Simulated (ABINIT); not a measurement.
Worked example: self-consistent single point of fcc Pt with every other close-packed plane missing (1 atom in the cell) in ABINIT.

Method: PBEsol, PAW (JTH v2.0 PBE PAW, files made for PBE) (plane waves; ABINIT 10.0.3).

The change in words: 2 x 1 x 1 supercell, one Pt atom taken out, nothing relaxed; ngkpt: 10 10 10 → 5 10 10. Reference geometry:
```yaml
crystal:
  lattice:
    - [0.00000, 1.95412, 1.95412]
    - [1.95412, 0.00000, 1.95412]
    - [1.95412, 1.95412, 0.00000]
  atoms:
    - { symbol: Pt, position: [0.00000, 0.00000, 0.00000] }
```

Reference input (self-consistent single point, DFT, PBEsol, plane waves, PAW (JTH v2.0 PBE PAW, files made for PBE)): pseudos = [Pt.GGA_PBE-JTH.xml]; ecut = 21 Ha; pawecutdg = 42 Ha; pawxcdev = 0; ixc = -116133; occopt = 7; tsmear = 0.00367493 Ha; ngkpt = 10 10 10; nshiftk = 1; shiftk = 0 0 0; potentials = JTH v2.0 PBE PAW; nband = 10. This run's input differs from it in these lines:

```diff
@@ -3,7 +3,7 @@
 pseudos "Pt.GGA_PBE-JTH.xml"
-acell 5.2223394159 5.2223394159 5.2223394159
+acell 10.4446788318 5.2223394159 5.2223394159
 rprim
          0.0000000000    0.7071067812    0.7071067812
-         0.7071067812    0.0000000000    0.7071067812
-         0.7071067812    0.7071067812    0.0000000000
+         0.7071067812   -0.0000000000    0.7071067812
+         0.7071067812    0.7071067812   -0.0000000000
 natom 1
@@ -12,3 +12,3 @@
 typat 1
-xred    0.0000000000    0.0000000000    0.0000000000
+xred    0.5000000000    0.0000000000    0.0000000000
 ecut 21
@@ -21,3 +21,3 @@
 kptopt 1
-ngkpt 10 10 10
+ngkpt 5 10 10
 nshiftk 1
```

The program printed (abridged):

```
--- !BeginCycle
solver: {iscf: 17, nstep: 60, nline: 4, wfoptalg: 10, }
tolerances: {toldfe: 1.00E-09, }
...

     iter   Etot(hartree)      deltaE(h)  residm     nres2
 ETOT  1  -26.941788953279    -2.694E+01 5.018E-01 1.563E+01
 ETOT  2  -27.067854059567    -1.261E-01 3.163E-02 1.325E+01
 ETOT  3  -27.016499778627     5.135E-02 1.802E-02 1.491E+00
 ETOT  4  -27.017564215534    -1.064E-03 3.470E-03 2.675E-01
 ETOT  5  -27.017470080616     9.413E-05 2.692E-03 8.314E-02
   [... 5 lines left out ...]
 ETOT 11  -27.017595806853     3.891E-08 1.779E-04 3.047E-06
 ETOT 12  -27.017595810536    -3.684E-09 8.224E-05 1.185E-07
 ETOT 13  -27.017595811323    -7.868E-10 9.908E-05 2.050E-07
 ETOT 14  -27.017595811082     2.413E-10 4.348E-05 2.264E-08
 At SCF step   14, etot is converged :
  for the second time, diff in etot=  2.413E-10 < toldfe=  1.000E-09

 Cartesian components of stress tensor (hartree/bohr^3)
  sigma(1 1)=  5.59414220E-04  sigma(3 2)= -2.54365184E-04
  sigma(2 2)=  5.59414220E-04  sigma(3 1)=  2.54365184E-04
  sigma(3 3)=  5.59414220E-04  sigma(2 1)=  2.54365184E-04

 ----iterations are completed or convergence reached----

 reduced coordinates (array xred) for    1 atoms
       0.500000000000      0.000000000000      0.000000000000
 cartesian forces (eV/Angstrom) at end:
    1     -0.00000000000000    -0.00000000000000    -0.00000000000000
 frms,max,avg= 0.0000000E+00 0.0000000E+00   0.000E+00  0.000E+00  0.000E+00 e/A
 length scales= 10.444678831800  5.222339415900  5.222339415900 bohr
   [... lines left out ...]
 Fermi (or HOMO) energy (hartree) =   0.03064   Average Vxc (hartree)=  -0.32044
   [... lines left out ...]
'-kT*entropy'       : -3.84423870029338E-04
total_energy        : -2.70174661030243E+01
total_energy_eV     : -7.35182641053933E+02
...

-Cartesian components of stress tensor (GPa)         [Pressure= -1.6459E+01 GPa]
- sigma(1 1)=  1.64585318E+01  sigma(3 2)= -7.48368084E+00
- sigma(2 2)=  1.64585318E+01  sigma(3 1)=  7.48368084E+00
- sigma(3 3)=  1.64585318E+01  sigma(2 1)=  7.48368084E+00

 Calculation completed.
```

The run converged in 14 iterations. Against the reference run the free energy rises by 1.38 eV/atom. The cell is so small that its repeated vacancies empty every other close-packed plane. The rise is therefore the cost of pulling the crystal apart into separate unrelaxed layers, not the formation energy of an isolated vacancy.

The starting cell has typed, rounded lattice constants, without a prior relaxation at this level. Its lattice was rescaled by up to half a per cent. Spin polarisation is off. The potentials were made for another functional than the one used.
